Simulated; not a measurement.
The parent structure is PtS₂ in the CdI2 type structure (space group P-3m1, No. 164; a = 3.5595 Å, c = 4.3825 Å; layered; relaxed with 0.1 eV smearing). At this level the layers are drawn much closer together than in the real crystal, and the cell comes out metallic, whereas real PtS₂ is a semiconductor; the results below hold for this compressed cell. Axes: x lies along a and z along c of the hexagonal cell.

Computed with plane-wave PAW DFT at the PBEsol-D3(BJ) level (unnamed code 420 eV), no spin-orbit coupling.

Perturbation: uniaxial strain ε_xx = +0.50 %, all other strain components held at zero, atoms relaxed at fixed cell.

Question: What happens to the energy relative to the base?

Answer: The energy rises by 0.3 meV/atom.

Question: What does the calculation give for the stress after the change?

Answer: The stress (xx, yy, zz, yz, xz, xy; compression positive) comes out as (-1.3, -0.4, -0.2, 0.2, 0.0, 0.0) GPa.

No phonon test of stability was made. The final runs are not spin-polarised.
